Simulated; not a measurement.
**Ga(P,As): Ga₄AsP₃**

A 16-atom cell of Ga(P,As) started in the wurtzite structure, site fractions P 0.750, As 0.250, short-range order -0.11 among the nearest mixed sites of the first mixed sublattice (0 is random, a negative value favours unlike neighbours), space group Pmc2_1 at the end, an ordered arrangement that its symmetry holds.

The mixing enthalpy is taken against the end members in the wurtzite type (which need not be the stable form of GaP and GaAs), relaxed in the same cell and mesh.

Values marked by level come from PBE (plane waves to 420 eV, PAW); HSE06 (plane waves to 420 eV, PAW). Geometries and values that name no level are of the first. No spin–orbit coupling; PBE gaps are too small against experiment. Its k-point mesh 3×4×4, Fermi–Dirac width 0.01 eV. HSE06 ran on meshes of its own (2×3×3); its edges and gaps are taken over the mesh and over extra points off it, mostly where PBE has its edges.

- volume per atom: 21.52 Å³
- Ga–P bonds (within 1.22 times the sum of covalent radii): 2.390 Å on average, from 2.380 to 2.403 (24)
- As–Ga bonds (within 1.22 times the sum of covalent radii): 2.469 Å on average, from 2.466 to 2.473 (8)
- mixing enthalpy per site of the mixed sublattice: 8 meV
- departure of the mean lattice parameter from Vegard's line: under 0.15 %, inside the noise of the relaxations
- PBE gap over the mesh and listed points off it: 1.10 eV
- HSE06 gap (2×3×3 mesh): 1.87 eV

```yaml
crystal:
  lattice:
    - [7.84825, 0.00000, 0.00000]
    - [0.00000, 6.79056, 0.00000]
    - [0.00000, 0.00000, 6.46089]
  atoms:
    - { symbol: Ga, position: [0.00000, 0.32313, 0.99139] }
    - { symbol: Ga, position: [0.50000, 0.33594, 0.00398] }
    - { symbol: Ga, position: [0.25723, 0.83695, 0.00428] }
    - { symbol: Ga, position: [0.74277, 0.83695, 0.00428] }
    - { symbol: Ga, position: [0.25723, 0.16305, 0.50428] }
    - { symbol: Ga, position: [0.74277, 0.16305, 0.50428] }
    - { symbol: Ga, position: [0.50000, 0.66406, 0.50398] }
    - { symbol: Ga, position: [0.00000, 0.67687, 0.49139] }
    - { symbol: As, position: [0.00000, 0.33080, 0.37409] }
    - { symbol: P, position: [0.50000, 0.33401, 0.37588] }
    - { symbol: P, position: [0.25468, 0.83431, 0.37506] }
    - { symbol: P, position: [0.74532, 0.83431, 0.37506] }
    - { symbol: P, position: [0.25468, 0.16569, 0.87506] }
    - { symbol: P, position: [0.74532, 0.16569, 0.87506] }
    - { symbol: P, position: [0.50000, 0.66599, 0.87588] }
    - { symbol: As, position: [0.00000, 0.66920, 0.87409] }
```
